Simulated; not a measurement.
# A computed series for ZrO2: response to strain

Consider ZrO₂ (space group Pca2_1, No. 29; a = 5.324 Å, b = 5.098 Å, c = 5.128 Å). Axes: x, y, z lie along a, b, c of the conventional cell.

Strains are applied to the cell and any free atomic positions relax; under biaxial strain the out-of-plane vector relaxes too.

Computed with PBE (plane waves to 420 eV, PAW, no spin-orbit coupling).

Task: Only one of these has a direct gap. Which?
(A) isotropic strain −2.92 %
(B) isotropic strain +0.45 %
(C) tensor shear ε_xz = +1.39 %
(D) biaxial strain +0.76 %, plane normal [001], relaxed out of plane

Result: A, isotropic strain −2.92 %. Computed: isotropic strain +0.45 %: indirect, Γ → k = (0.200, 0.400, 0.400) in the run's primitive reciprocal basis; biaxial strain +0.76 %, plane normal [001], relaxed out of plane: indirect, Γ → k = (0.400, 0.200, 0.400) in the run's primitive reciprocal basis; tensor shear ε_xz = +1.39 %: indirect, Γ → k = (0.200, 0.400, -0.400) in the run's primitive reciprocal basis; isotropic strain −2.92 %: direct at Y

Whether these cells are dynamically stable was not tested. This is not the structure that ZrO2 has at room temperature and ambient pressure. Labels are those of the standard path for the cell's own space group.

The program is a quantum-chemistry and plane-wave code.
